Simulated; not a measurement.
## Hypothetical P4/nmm Cr2C, response to strain

Start from Cr₂C (space group P4/nmm, No. 129; ferromagnetic; a hypothetical phase, not in the database extracts checked).

```yaml
crystal:
  lattice:
    - [3.12397, 0.00000, 0.00000]
    - [0.00000, 3.12397, 0.00000]
    - [0.00000, 0.00000, 5.65724]
  atoms:
    - { symbol: Cr, position: [0.00000, 0.00000, 0.00000] }
    - { symbol: Cr, position: [0.50000, 0.50000, 0.00000] }
    - { symbol: Cr, position: [0.50000, 0.00000, 0.35668] }
    - { symbol: Cr, position: [0.00000, 0.50000, 0.64332] }
    - { symbol: C, position: [0.50000, 0.00000, 0.71842] }
    - { symbol: C, position: [0.00000, 0.50000, 0.28158] }
```

Cartesian axes are those of the cell as printed.

Strains are applied to the cell and any free atomic positions relax; under biaxial strain the out-of-plane vector relaxes too.

Method: PBE, PAW, 420 eV (no SOC).

Question: Only one of these ends up non-magnetic. Which?
A. tensor shear ε_xy = +0.31 %
B. biaxial strain −0.23 %, plane normal [001], relaxed out of plane
C. biaxial strain −1.71 %, plane normal [001], relaxed out of plane

Answer: C, biaxial strain −1.71 %, plane normal [001], relaxed out of plane. Computed: biaxial strain −1.71 %, plane normal [001], relaxed out of plane: non-magnetic; tensor shear ε_xy = +0.31 %: ferromagnetic; biaxial strain −0.23 %, plane normal [001], relaxed out of plane: ferromagnetic

Other magnetic orders, which the real material may have, were not ruled out. Without a gap, meshes like the base's 15×15×8 leave anisotropic stresses uncertain by several tenths of a GPa, and small strain energies with them. No phonon test of stability was made. The moments seeded at biaxial strain −1.71 % vanished. The unstrained cell, seeded with 4 μB on each Cr, stayed ferromagnetic, but with only about 0.5 μB on half of its Cr atoms and almost none on the rest.
